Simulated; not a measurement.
Base system: SnO (space group P4/nmm, No. 129; layered, stacked along the Cartesian z axis; relaxed with 0.1 eV smearing).

```
CELL_PARAMETERS angstrom
      3.76748     0.00000     0.00000
      0.00000     3.76748     0.00000
      0.00000     0.00000     4.55721
ATOMIC_POSITIONS crystal
  Sn 0.50000 0.00000 0.25376
  Sn 0.00000 0.50000 0.74624
  O  0.00000 0.00000 0.00000
  O  0.50000 0.50000 0.00000
```

Cartesian axes are those of the cell as printed.

The values are results of Kohn–Sham DFT with the PBEsol-D3(BJ) functional, run with PAW and 420 eV plane waves, no spin-orbit coupling, earlier PAW set, not measurements.

Before the change:

* **Shortest interatomic distance**: 2.210 Å
* **Band gap**: zero

One thing is altered: the cell is compressed by 5.98 % along z with no lateral relaxation, atoms relaxed at fixed cell.

What happens to the shortest interatomic distance?

The shortest interatomic distance drops by 0.0098 Å (2.210 Å → 2.201 Å).

How does this affect the stress?

The stress (xx, yy, zz, yz, xz, xy; compression positive) comes out as (1.9, 1.9, 4.9, 0.0, 0.0, 0.0) GPa.

Predict the new energy relative to the base.

The energy goes up by 14 meV/atom.

How does this affect the largest internal atomic displacement?

The largest internal atomic displacement comes out as 0.050 Å.

Predict the new band gap.

The band gap stays zero.

The cells carry an imposed strain or load. Whether these cells are dynamically stable was not tested. All final runs are without spin polarisation. A zero or small gap of SnO can be the functional's error rather than a property of the material.
